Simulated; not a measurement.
Given:

```
SnS
1.0
   10.91161     0.00000     0.00000
    0.00000     3.89882     0.00000
    0.00000     0.00000     4.11206
Sn S
4 4
Direct
  0.61700   0.75000   0.59145
  0.88300   0.25000   0.09145
  0.38300   0.25000   0.40855
  0.11700   0.75000   0.90855
  0.35513   0.75000   0.97397
  0.14487   0.25000   0.47397
  0.64487   0.25000   0.02603
  0.85513   0.75000   0.52603
```

No spin polarisation.

Computed with PBEsol-D3(BJ) (plane waves to 420 eV, PAW, no spin-orbit coupling). Settings: 3×8×8 k-points, 0.05 eV Fermi–Dirac smearing.

Task: Predict the band gap and pressure.

Result: The band gap comes out as 0.08 eV and the pressure (mean of the normal stresses, compression positive) is 0.82 GPa.

The cells carry an imposed strain or load. Stability against distortions was not tested. The cell was made from SnS in the GeS type structure (space group Pnma, No. 62) by this change: uniaxial strain ε_yy = −1.38 %. A zero or small gap of SnS under uniaxial strain ε_yy = −1.38 % can be the functional's error rather than a property of the material.

The program is a code for electronic structure.
